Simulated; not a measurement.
Base system: BeSe in the zinc blende structure (space group F-43m, No. 216; a = 5.178 Å). Axes: x, y, z lie along the cube axes.

Method: PBE (PAW; 420 eV plane waves; spin-orbit coupling left out).

Before the change:

| Quantity | Result |
|---|---|
| Electron mass | 0.90 mₑ along k, 0.27 mₑ across (at X) |
| Valence-band top at Γ | 0.00, 0.00, 0.00 eV |

Modification: biaxial strain −1.60 %, plane normal [001], relaxed out of plane (Cartesian); in-plane vectors clamped, the third vector and the atoms free.

**Question.** Estimate the effect on the electron mass.

**Answer.** The electron mass becomes 0.87 mₑ along k, 0.27 mₑ across (at X) (base: 0.90 mₑ along k, 0.27 mₑ across (at X)).

**Question.** What happens to the valence-band top at Γ?

**Answer.** The valence-band top at Γ (three highest levels, from the VBM) changes from 0.00, 0.00, 0.00 eV to 0.00, 0.00, -0.16 eV.

The levels and masses belong to the bands next to the band gap. Masses are band curvatures over ±0.01 Å⁻¹ around the edge. Along k means along the line from Γ to the band edge. Whether these cells are dynamically stable was not tested.
